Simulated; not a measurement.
Band offsets of ZnS less BeTe at a (110) junction, both in the zinc blende type on the lattice of BeTe, plain interfaces, from a 7/7 superlattice relaxed at PBE. Every level ran on that geometry; hybrids on coarser meshes.

Values marked by level come from PBE (plane waves to 420 eV, PAW); r2SCAN (plane waves to 500 eV, PAW); HSE06 (plane waves to 420 eV, PAW). Geometries and values that name no level are of the first. Spin–orbit coupling is left out; with elements this heavy it can move edges by tenths of an eV. Its k-point mesh 6×4×1, Fermi–Dirac width 0.01 eV. HSE06 ran on meshes of its own (5×4×5, 4×3×1); its edges and gaps are taken over the mesh and over extra points off it, mostly where PBE has its edges.

| level | valence offset (eV) | conduction offset (eV) | alignment |
|---|---|---|---|
| PBE | -0.95 | -1.44 | type II |
| r2SCAN | -1.04 | -1.37 | type II |
| HSE06 edges, PBE line-up | ? | ? | ? |
| HSE06 | ? | ? | – |

Some entries are withheld; supply them.


- HSE06 edges, PBE line-up, valence offset (eV): -1.20
- HSE06 edges, PBE line-up, conduction offset (eV): -1.20
- HSE06 edges, PBE line-up, alignment: type II
- HSE06, valence offset (eV): -1.27
- HSE06, conduction offset (eV): -1.27

Against the last row, PBE's valence offset differs by +0.32 eV and its conduction offset by -0.17 eV (PBE less that row).
